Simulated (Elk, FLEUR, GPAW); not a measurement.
Code comparison for CeAl4 (I4/mmm, 5 atoms in the cell)

Self-consistent single point.

```
CeAl4
1.0
   -2.13653     2.13653     5.61716
    2.13653    -2.13653     5.61716
    2.13653     2.13653    -5.61716
Ce Al
1 4
Cartesian
  0.00000   0.00000   0.00000
  0.00000   2.13653   2.80858
  2.13653   0.00000   2.80858
  0.00000   0.00000   4.35240
  0.00000   0.00000   6.88192
```
Moments meant for the start (each program seeds them in its own way; μB, in the order of the atoms Ce Al Al Al Al): 1.0 0.0 0.0 0.0 0.0.

All programs got the same cell, k-point mesh and kind of occupations, and the same starting moments (in GPAW's words: spinpol = true; kpts = 7 7 7; mesh shift (steps) = 0 0 0; occupations.name = fermi-dirac; occupations.width = 0.136 eV); potentials, basis and cutoffs are each program's usual ones.

```csv
code,model,largest force (eV/Å),size of the net moment (μB/atom),cutoff
GPAW,"LDA (Perdew-Wang 92), GPAW PAW datasets LDA (gpaw-data 1.0.1)",0.135,0.00,800 eV
FLEUR,"LDA (Perdew-Zunger), all-electron FLAPW (FLEUR), scalar-relativistic valence",0.123,0.14,Kmax 3.8 1/bohr
Elk,"LDA (PW92), all-electron FP-LAPW, Elk's shipped species files, APW+lo basis with extra local orbitals",–,0.14,rgkmax 7.5
```

A dash marks a value that a program does not give, or that is left out as unsure.

The spread over the programs that give each value: largest force within 0.012 eV/Å; size of the net moment within 0.14 μB/atom.

The starting cell comes from a database of computed structures (which also holds hypothetical and non-ambient phases and stackings), without a prior relaxation at this level. On GPAW's run: Spin-orbit coupling is off. The starting moments vanished: the run ended non-magnetic, which need not be the lowest state. The f electrons are in the valence without U or exact exchange, which can misplace them near the Fermi level. Spin-orbit terms, which matter for f shells, are left out. In the base run, with a pressure of about -4 GPa the cell is away from its equilibrium volume at this level.

**Question.** Why do the programs differ, and what cannot be compared?

**Answer.** The runs ended in different magnetic states: GPAW's lost its moment, while FLEUR's and Elk's stayed magnetic with nearly equal moments. The gap in the moment is therefore one between states, not a measure of the programs' precision, and the forces of GPAW and FLEUR also belong to different states. Potentials, basis and cutoff can add smaller differences. The zero of total energies and Fermi levels follows the potentials and each program's conventions, so they are not compared here. FLEUR and Elk treat all electrons, but the usual bases taken here (sphere radii, linearisation, local orbitals, empty states) were not tested for convergence, so the values are no reference for the others. Site moments depend on each program's spheres or projections; the total moment of the cell does not.

Left out of this page: unnamed code (with a known weakness of the program); Quantum ESPRESSO (stopped by limits of time or memory).

Keys are those of the unnamed code.
